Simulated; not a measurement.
# Pressure series in VO2

The parent structure is VO2 in the rutile structure (space group P4_2/mnm, No. 136; ferromagnetic).

VO₂ has the tetragonal space group P4₂/mnm (No. 136), the rutile structure, Pearson symbol tP6. Lattice parameters: a = b = 4.5841 Å, c = 2.8389 Å, α = β = γ = 90.00°. V on 2b sees 6 O at 1.922–1.945 Å (octahedral). O on 4g is surrounded by 3 V at 1.922–1.945 Å. (Neighbours: up to the widest gap in distance over summed covalent radii, below 1.35, at either atom; cation-cation and far metal-metal contacts left out.)

Cell and atoms are relaxed at each pressure.

All numbers come from Kohn–Sham DFT with the PBE functional, run with PAW and 420 eV plane waves, scalar-relativistic without spin-orbit coupling, earlier PAW set.

Notes on the quantities. enthalpy: H = E + PV relative to the base's energy.

```csv
change,shortest interatomic distance,enthalpy,largest site moment,density
base,1.922 Å,–,0.83 μB,4.62 g/cm³
pressure −2 GPa,1.926 Å,-0.12 eV/atom,0.84 μB,4.58 g/cm³
pressure −1 GPa,1.924 Å,-0.06 eV/atom,0.83 μB,4.60 g/cm³
pressure 0.9 GPa,1.921 Å,+0.06 eV/atom,0.83 μB,4.64 g/cm³
pressure 2.1 GPa,1.919 Å,+0.13 eV/atom,0.83 μB,4.66 g/cm³
pressure 4.5 GPa,1.915 Å,+0.28 eV/atom,0.82 μB,4.71 g/cm³
pressure 9 GPa,1.907 Å,+0.55 eV/atom,0.81 μB,4.79 g/cm³
pressure 15 GPa,1.892 Å,+0.90 eV/atom,0.80 μB,4.89 g/cm³
pressure 22.5 GPa,1.872 Å,+1.34 eV/atom,0.78 μB,5.01 g/cm³
pressure 30 GPa,1.855 Å,+1.76 eV/atom,0.76 μB,5.12 g/cm³
```

The magnetic state is the one reached from the starting moments; the real material's order can differ, and small cells can't hold many antiferromagnetic ones. Load acts through the strain it causes; cell and atoms are relaxed under it. Whether these cells are dynamically stable was not tested. Competing high-pressure phases were not computed. No Hubbard U is applied, and correlation can decide whether such a compound is a metal. The base started in Pnnm and relaxed to P4_2/mnm at this level.
